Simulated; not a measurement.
SnTe: alloy series

Consider SnTe in the rock salt structure (space group Fm-3m, No. 225; a = 6.370 Å).

The other end (x = 1) is CdTe in the rock salt structure (space group Fm-3m, No. 225; a model cell): 28.13 Å³/atom, gap zero; this end may not be an ambient phase.

Cd replaces a fraction x of Sn; each row is one arrangement (x, atoms in the cell, starting space group or random), fully relaxed.

Calculations: unnamed code, r2SCAN, PAW, cutoff 500 eV, scalar-relativistic without spin-orbit coupling.

Notes on the quantities. deviation of the volume from the linear: Vegard-type) interpolation.

| case | deviation of the volume from the linear | shortest interatomic distance |
|---|---|---|
| base | – | 3.185 Å |
| x(Cd) = 0.25, 8 atoms, Cmmm | -0.2 % | 3.095 Å |
| x(Cd) = 0.25, 8 atoms, R-3m | 0.0 % | 3.075 Å |
| x(Cd) = 0.25, 8 atoms, Pmmm | -0.2 % | 3.077 Å |
| x(Cd) = 0.5, 4 atoms, R-3m | -0.2 % | 3.063 Å |
| x(Cd) = 0.5, 4 atoms, P4/mmm | -0.6 % | 3.102 Å |
| x(Cd) = 0.75, 8 atoms, Pmmm | -0.8 % | 3.029 Å |

Each cell is one ordered arrangement of few atoms, which overstates ordering effects compared with a random alloy. Spin-orbit coupling, missing from the scalar runs, can matter with Te. Whether these cells are dynamically stable was not tested. All final runs are without spin polarisation. This is not the structure that CdTe has at room temperature and ambient pressure. The zero or small gap of SnTe, CdSn3Te4 and CdSnTe2 can change with the level of theory.
